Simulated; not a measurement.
Gap of wurtzite GaAs, (0001) cell, strained to GaP (GaAs held in this type, which need not be the stable form; held in plane at the lattice of GaP), on one geometry relaxed at PBE.

Values marked by level come from r2SCAN (plane waves to 500 eV, PAW); HSE06 (plane waves to 420 eV, PAW). Geometries and values that name no level are of the first. Spin–orbit coupling is left out. Its k-point mesh 9×9×5, Fermi–Dirac width 0.01 eV. HSE06 ran on meshes of its own (6×6×3); its edges and gaps are taken over the mesh and over extra points off it, mostly where PBE has its edges.

| level | gap (eV) |
|---|---|
| r2SCAN | [?] |
| HSE06 | 1.13 |

Q: Fill in the missing entries.

A: 
- r2SCAN, gap (eV): 0.74
